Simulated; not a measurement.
The reference is Ir in the fcc (Cu type) structure (space group Fm-3m, No. 225; a = 3.8708 Å). Axes: x, y, z lie along the cube axes.

Modification: the cell is compressed by 4.76 % along x with no lateral relaxation; the atoms relax in the strained cell.

Levels (PAW): PBE (420 eV, spin-orbit coupling left out); PBE+SOC (420 eV, spin-orbit coupling included).

The geometry is relaxed with PBE.

PBE pressure: 19.7 GPa

With PBE+SOC at the same geometry, the pressure goes up by 0.6 GPa to 20.3 GPa.

Single points use the geometry relaxed with PBE. The spin-orbit shifts are approximate. No phonon test of stability was made. The runs without spin-orbit coupling are not spin-polarised.
